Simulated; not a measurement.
CdSe under load (space group I-4m2), the program with r2SCAN with spin-orbit coupling, rigid bands. Condition of this run: uniaxial stress zz = -1 GPa (compression positive) (the target of the relaxation). Band gap 0.85 eV, N_c = 7.75e17 cm⁻³ and N_v = 1.02e19 cm⁻³ at 300 K, conductivity masses along x (a = (0.00, 3.02, 3.18) Å; b = (3.02, 0.00, 3.18) Å; c = (3.02, 3.02, 0.00) Å) of 0.0997 mₑ (electrons) and 0.572 mₑ (holes). Take k_BT = 0.02585 eV.

What thermal injection velocity √(2k_BT/πm) limits a ballistic channel along the direction named?

1.70e7 cm/s for electrons and 7.11e6 cm/s for holes, a ratio of √(m_h/m_e) = 2.40, for dilute carriers.

Find the intrinsic carrier density and the intrinsic Fermi level.

n_i = √(N_c N_v) exp(−E_g/2k_BT) = 2.81e18 × exp(−16.44) = 2.0e11 cm⁻³. The level lies (k_BT/2) ln(N_v/N_c) = 33 meV from mid-gap (positive towards the conduction band). Each 0.1 eV added to the gap lowers n_i by a factor of 6.9.

Rigid bands with the computed gap; masses take one relaxation time for all states.
